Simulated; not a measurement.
## CaO under a change: biaxial strain −0.42 %, plane normal [111], relaxed out of plane

Start from CaO in the rock salt structure (space group Fm-3m, No. 225; a = 4.831 Å). Axes: x, y, z lie along the cube axes.

Modification: biaxial strain −0.42 %, plane normal [111], relaxed out of plane (Cartesian); in-plane vectors clamped, the third vector and the atoms free.

Computed with PBE, no SOC. Settings: 12×12×12 k-points, 0.05 eV Fermi–Dirac smearing.

The volume per atom shrinks by 0.09 Å³ (14.09 Å³ → 14.00 Å³) and the shortest interatomic distance shrinks by 0.5 pm (241.5 pm → 241.0 pm). The energy goes up by 0.4 meV/atom and the pressure (mean of the normal stresses, compression positive) goes from zero to 0.66 GPa. The band gap is nearly the same (3.66 eV against 3.65 eV) and the gap character is indirect, Γ → F. The electron mass stays 1.4 mₑ along k, 0.44 mₑ across (at X) and the valence-band top at Γ (three highest levels, from the VBM) changes from 0.00, 0.00, 0.00 eV to 0.00, 0.00, -0.02 eV. The valley order (the lowest conduction-band minima on the path, energy above the VBM, named in the base's zone) goes from X along ⟨100⟩ 3.66 eV; Γ 4.61 eV to X along [010] 3.65 eV; Γ 4.65 eV and the out-of-plane strain comes out as +0.22 %. The mean in-plane stress (compression positive) amounts to +1.0 GPa.

Masses are band curvatures over ±0.01 Å⁻¹ around the edge. Along k means along the line from Γ to the band edge. No phonon test of stability was made. Labels are those of the standard path for the cell's own space group.
